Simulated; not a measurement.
Start of a relaxation of (Al,Tl)As alloy cell Al7TlAs8 (zinc blende start), prepared with a machine-learned potential:

```xyz
16
Lattice="0.0000 5.8145 5.8145 5.8145 0.0000 5.8145 5.8145 5.8145 0.0000" Properties=species:S:1:pos:R:3 pbc="T T T"
Al    -0.0125     0.0000     0.0000
Al     2.9073     2.9198     0.0000
Al     2.9073     0.0000     2.9198
Al     5.8145     2.9073     2.9073
Tl     0.0000     2.9073     2.9073
Al     2.9073     5.8145     2.8947
Al     2.9073     2.8947     5.8145
Al     5.8270     5.8145     5.8145
As     1.5591     1.3481     1.3481
As     4.3667     4.3550     1.4595
As     4.3667     1.4595     4.3551
As     7.2623     4.3551     4.3550
As     1.5591     4.4664     4.4664
As     4.2554     7.1626     4.4664
As     4.2554     4.4664     7.1626
As     7.2623     7.2740     7.2740
```

Calculation: PBE (plane waves to 420 eV, PAW). No spin–orbit coupling. Its k-point mesh 4×4×4, Fermi–Dirac width 0.01 eV.

Held fixed: nothing of the cell; free forces relaxed under 0.03 eV/Å.

What does it relax into, and how much energy is released?

The energy falls by 0.033 eV, and the end has space group F-43m, which the start had and the run cannot lower.

```xyz
16
Lattice="0.0000 5.8000 5.8000 5.8000 0.0000 5.8000 5.8000 5.8000 0.0000" Properties=species:S:1:pos:R:3 pbc="T T T"
Al    -0.0063     0.0000     0.0000
Al     2.9000     2.9063     0.0000
Al     2.9000     0.0000     2.9063
Al     5.8000     2.9000     2.9000
Tl     0.0000     2.9000     2.9000
Al     2.9000     5.8000     2.8938
Al     2.9000     2.8938     5.8000
Al     5.8063     5.8000     5.8000
As     1.5362     1.3638     1.3638
As     4.3505     4.3496     1.4504
As     4.3505     1.4504     4.3496
As     7.2496     4.3496     4.3496
As     1.5362     4.4362     4.4362
As     4.2639     7.1639     4.4362
As     4.2639     4.4362     7.1639
As     7.2496     7.2505     7.2505
```
